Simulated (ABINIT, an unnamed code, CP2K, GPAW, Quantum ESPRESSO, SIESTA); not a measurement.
Code comparison for the (001) slab of Na (cut from a parent of space group no. 229; 6 atoms in the cell)

Self-consistent single point.

```
Na
1.0
    4.14872     0.00000     0.00000
    0.00000     4.14872     0.00000
    0.00000     0.00000    26.52010
Na
6
Direct
  0.00000   0.00000   0.38099
  0.50000   0.50000   0.30166
  0.00000   0.00000   0.53967
  0.50000   0.50000   0.46033
  0.00000   0.00000   0.69834
  0.50000   0.50000   0.61901
```

All programs got the same cell, k-point mesh and kind of occupations (in the unnamed code's words: kpoints.mp_grid.grid = 5 5 1; scf.occupations.method = gaussian; scf.occupations.width = 0.272 eV); potentials, basis and cutoffs are each program's usual ones.

| code | model | largest force (eV/Å) | k-points | cutoff |
|---|---|---|---|---|
| Quantum ESPRESSO | PBE, SSSP 1.1.2 precision (PBE) pseudopotentials | 0.069 | 6 | 75 Ry |
| GPAW | PBE, GPAW PAW datasets PBE (gpaw-data 1.0.1) | 0.070 | 6 | 850 eV |
| ABINIT | PBE, norm-conserving pseudopotentials (PseudoDojo nc-sr-05 PBE standard) | 0.070 | 6 | 1197 eV |
| SIESTA | GGA PBE, numerical atomic orbitals TZP, PseudoDojo PBE standard norm-conserving potentials (rewritten from UPF to PSML) | 0.085 | 13 | grid 350 Ry |
| unnamed code | PBE, PAW files | 0.068 | 6 | default |
| CP2K | PBE, GPW, DZVP-MOLOPT-SR-GTH basis, GTH-PBE potentials (GTH_POTENTIALS) | 0.452 | 13 | grid 950 Ry |

Size of the force on each atom (eV/Å): Sizes of forces hide their directions.

| code | Na1 | Na2 | Na3 | Na4 | Na5 | Na6 |
|---|---|---|---|---|---|---|
| Quantum ESPRESSO | 0.000 | 0.069 | 0.035 | 0.035 | 0.069 | 0.000 |
| GPAW | 0.000 | 0.070 | 0.036 | 0.036 | 0.070 | 0.000 |
| ABINIT | 0.013 | 0.070 | 0.025 | 0.025 | 0.070 | 0.013 |
| SIESTA | 0.054 | 0.085 | 0.004 | 0.005 | 0.085 | 0.054 |
| unnamed code | 0.000 | 0.068 | 0.035 | 0.035 | 0.068 | 0.000 |
| CP2K | 0.022 | 0.314 | 0.449 | 0.452 | 0.314 | 0.022 |

The spread over the programs that give each value: largest force within 0.384 eV/Å.

The starting cell comes from a database of computed structures (which also holds hypothetical and non-ambient phases and stackings), without a prior relaxation at this level. The slab is cut from that crystal, and its faces are unrelaxed. Its lattice was rescaled in the plane by a random factor within 2.5 % of one.

Q: Why do the programs differ, and what cannot be compared?

A: Differences of this kind can come from the potentials, where these differ, and from what each basis and cutoff leave unconverged. The valence holds different numbers of electrons (Quantum ESPRESSO 54, GPAW 42, ABINIT 54, SIESTA 54, the unnamed code 54, CP2K 54). The zero of total energies and Fermi levels follows the potentials and each program's conventions, so they are not compared here. SIESTA and CP2K use small atom-centred bases, whose incompleteness enters pressures, forces and empty levels differently from a plane-wave cutoff. The programs reduce the same mesh by symmetry to different extents, which changes the work and not the result. In the force vectors, CP2K (by 0.487) lies more than 0.08 eV/Å from the median of the plane-wave programs.

Left out of this page: FLEUR (stopped by limits of time or memory).

Keys are those of the unnamed code.
